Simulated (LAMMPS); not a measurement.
System: a symmetric tilt boundary about [001] in Cu (fcc), boundary plane (12 5 0) of one grain on (12 -5 0) of the other.

Level of theory: classical force field (static), pair style eam/alloy, file AlCu.eam.alloy; code LAMMPS.

```
Quantity                                                 Value
------------------------------------  ------------------------
boundary energy (lowest found)                      0.963 J/m²
excess volume                                           0.33 Å
Σ                                                          169
rotation about the axis                                45.24 °
disorientation (full cubic symmetry)                   44.76 °
largest excess energy of an atom                       0.37 eV
lattice constant at 0 K                                3.615 Å
cost                                  roughly 100 core-seconds
```

Potential: file AlCu.eam.alloy of the LAMMPS distribution; its header cites Cai and Ye, Phys Rev B, 54, 8398-8410 (1996).
